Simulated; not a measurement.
Take SiO$_{2}$ (space group P4_12_12, No. 92) as the base.

```xyz
12
Lattice="5.0828 0.0000 0.0000 0.0000 5.0828 0.0000 0.0000 0.0000 7.0981" Properties=species:S:1:pos:R:3 pbc="T T T"
Si     1.4946     1.4946     0.0000
Si     4.0360     1.0468     5.3235
Si     1.0468     4.0360     1.7745
Si     3.5882     3.5882     3.5490
O      1.2255     0.4771     1.2382
O      3.7669     2.0642     4.0854
O      1.3159     3.0185     0.5363
O      3.8573     4.6056     4.7872
O      4.6056     3.8573     2.3108
O      2.0642     3.7669     3.0127
O      3.0185     1.3159     6.5617
O      0.4771     1.2255     5.8599
```

Calculations: PBE (PAW, spin-orbit coupling left out), earlier PAW set.

Before the change:

The hole mass is 1.7 mₑ along c, 1.9 mₑ across (at Γ) and the volume per atom is 15.28 Å³. The band gap comes out as 5.52 eV.

Modification: C takes the place of O on all its sites; the structure is relaxed again.

Tabulated Pauling electronegativity and covalent radius: O 3.44, 0.66 Å; C 2.55, 0.76 Å.

### Question
Estimate the effect on the hole mass, volume per atom and band gap.

### Answer
The hole mass goes from 1.7 mₑ along c, 1.9 mₑ across (at Γ) to 1.4 mₑ along c, 0.30 mₑ across (at Γ); the volume per atom rises by 3.89 Å³ to 19.17 Å³; the band gap shrinks by 4.70 eV, from 5.52 eV to 0.82 eV.

Effective masses come from finite differences of ±0.01 Å⁻¹. No phonon test of stability was made. As relaxed here, SiC2 is a hypothetical phase, not in the database extracts checked. SiC2 kept its space group on relaxing, but its carbon atoms paired up (C–C 1.36 Å), so it has left the parent's structure type, and the changes are not those of a plain swap of O for C in the same network.
